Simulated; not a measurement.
Take Al3V (space group I4/mmm, No. 139; a = 3.739 Å, c = 8.247 Å; a cell from a computed database, its experimental status unchecked; relaxed with 0.1 eV smearing) as the base.

All numbers come from PBEsol (PAW, no spin-orbit coupling).

Before the change:

| Property | Result |
|---|---|
| Pressure | 0.0 GPa |
| Band gap | zero |

Perturbation: every lattice vector is stretched by 3.37 %; the atoms relax in the strained cell.

**Question.** How does this affect the energy relative to the base?

**Answer.** The energy goes up by 53 meV/atom.

**Question.** Predict the new pressure.

**Answer.** The pressure (mean of the normal stresses, compression positive) goes from zero to -10.3 GPa.

**Question.** How does this affect the band gap?

**Answer.** The band gap stays zero.

Whether these cells are dynamically stable was not tested. Seeded moments were not kept for the base. All final runs are without spin polarisation.
